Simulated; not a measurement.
Input:

```
PbTiO3
1.0
    3.86044     0.00000     0.00000
    0.00000     3.86044     0.00000
    0.00000     0.00000     4.28353
Ti Pb O
1 1 3
Direct
  0.50000   0.50000   0.46684
  0.00000   0.00000   0.00830
  0.50000   0.50000   0.87745
  0.50000   0.00000   0.37671
  0.00000   0.50000   0.37671
```

No spin polarisation.

Calculations: PBEsol (PAW; 420 eV plane waves; without spin-orbit coupling). k-mesh 9×9×8 (Γ-centred); smearing 0.05 eV (Fermi–Dirac).

Predict the band gap and stress.

The band gap comes out as 1.71 eV and the stress (xx, yy, zz, yz, xz, xy; compression positive) comes out as (-0.39, -0.39, -0.22, 0.00, 0.00, 0.00) GPa.

With Pb present, leaving out spin-orbit coupling can change the band edges. The cells carry an imposed strain or load. Stability against distortions was not tested. The final runs are not spin-polarised. The cell was made from PbTiO₃ (space group P4mm, No. 99) by this change: uniaxial strain ε_zz = +0.55 %.
